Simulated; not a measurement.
A computed series for CoBi: element substitutions

The parent structure is CoBi in the CsCl type structure (space group Pm-3m, No. 221; ferromagnetic).

CoBi has the cubic space group Pm-3m (No. 221), the CsCl type structure, Pearson symbol cP2. Cell: a = b = c = 3.370 Å, α = β = γ = 90.00°. Co on 1a sees 8 Bi at 2.918 Å and 6 Co at 3.370 Å. Bi on 1b is surrounded by 8 Co at 2.918 Å and 6 Bi at 3.370 Å. (Neighbours: up to the widest gap in distance over summed covalent radii, below 1.35, at either atom.)

Each row replaces one element on all its sites; cell and atoms are relaxed.

Method: PBE, PAW, 420 eV (spin-orbit coupling left out).

Before the change:

| Item | Value |
|---|---|
| Volume per atom | 19.13 Å³ |

Q: The aim is a volume per atom between 6.63 Å³ and 7.16 Å³. Which of these changes reaches it?
A. Co → Ru
B. Bi → H
C. Bi → Fe

A: B, Bi → H. It gives 6.97 Å³; Bi → Fe gives 11.51 Å³; Co → Ru gives 19.57 Å³. Changes not listed may reach it too

The magnetic state is the one reached from the starting moments; lower states were not searched for. A substituted structure can be a hypothetical phase: it was relaxed in the symmetry of its start and not tested for stability. No spin polarisation for BiRu. The base is a generated model structure; CoBi need not exist in this form.
